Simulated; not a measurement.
# Si: band gap against strain

Si (diamond, Fd-3m, 19.706 Å³/atom at rest, cube axes along x, y and z) under an equal strain ε along all three axes. LDA in a plane-wave DFT program (PAW, default set), 420 eV, 11×11×11 Γ-centred mesh, Fermi-Dirac smearing 0.05 eV; ions are relaxed within the symmetry of each cell. Gaps are the smallest over the k-mesh and a band path, without spin-orbit coupling; in all rows the valence edge lies at Γ and the conduction edge at about 1.0 Å⁻¹ from Γ.

Here s stands for strain and Eg for gap.

| strain (%) | gap (eV) |
|---|---|
| -3.00 | ? |
| -1.50 | 0.36 |
| -1.00 | 0.39 |
| -0.50 | 0.42 |
| 0.00 | 0.45 |
| 0.50 | 0.47 |
| 1.00 | 0.50 |
| 1.50 | 0.52 |

Taking a straight line for Eg over the 7 complete rows: Means: s 0, Eg 0.444. About the means, the sum of products is 0.37500 and the sum of squares of s is 7.0000; the slope is their ratio. Least squares gives Eg = 0.444 + 0.0536·s. Residuals (row less fit): -0.004, 0.000, 0.003, 0.006, -0.001, 0.002, -0.004; standard error 0.004 (degrees of freedom: 5). Over these rows the gap moves by 5.4 ± 0.2 eV per unit strain, or 1.8 eV per unit of ln V.

Task: Predict the withheld Eg at s = -3.00 from the fit, and compare with the calculation.

Result: Eg = 0.444 + 0.0536 × (-3.0) = 0.283 eV. The calculation gives 0.27 eV, 0.013 eV below the prediction (5.2 % of the range of Eg in the table). The row lies outside the fitted rows, so this is an extrapolation. The residuals are close to the rounding of the gaps, but they are negative at both ends and positive at zero strain, which hints at a slight bend; the calculated gap at -3 % lies below the line too, as such a bend would give.

Other structures, which can take over under pressure, weren't tried. Rows are the converged runs of the series near zero and its far end; series whose fitted rows scatter by over a few per cent of the range, as at a crossing or softening among them, aren't shown in this form. Most that stay on the fit to the last digits aren't either.
